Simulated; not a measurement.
**Os: response to strain**

The parent structure is Os in the hcp (Mg type) structure (space group P6_3/mmc, No. 194; relaxed with 0.1 eV smearing).

```
Os
1.0
    2.75433     0.00000     0.00000
   -1.37717     2.38532     0.00000
    0.00000     0.00000     4.34739
Os
2
Cartesian
  1.37717   0.79511   3.26054
  0.00000   1.59021   1.08685
```

Cartesian axes are those of the cell as printed.

Strains are applied to the cell and any free atomic positions relax.

Calculations: PBE, without spin-orbit coupling.

Candidates:
(a) uniaxial strain ε_zz = +1.50 %
(b) uniaxial strain ε_zz = −3.00 %
(c) uniaxial strain ε_zz = +1.00 %
(d) uniaxial strain ε_zz = −2.00 %
(e) uniaxial strain ε_zz = −2.50 %

Notes on the quantities. energy relative to the base: free energy F.

### Question
Order them by energy relative to the base, highest first.

### Answer
(b) uniaxial strain ε_zz = −3.00 % (+35 meV/atom), (e) uniaxial strain ε_zz = −2.50 % (+24 meV/atom), (d) uniaxial strain ε_zz = −2.00 % (+15 meV/atom), (a) uniaxial strain ε_zz = +1.50 % (+7.9 meV/atom), (c) uniaxial strain ε_zz = +1.00 % (+3.5 meV/atom)

Whether these cells are dynamically stable was not tested. The final runs are not spin-polarised.
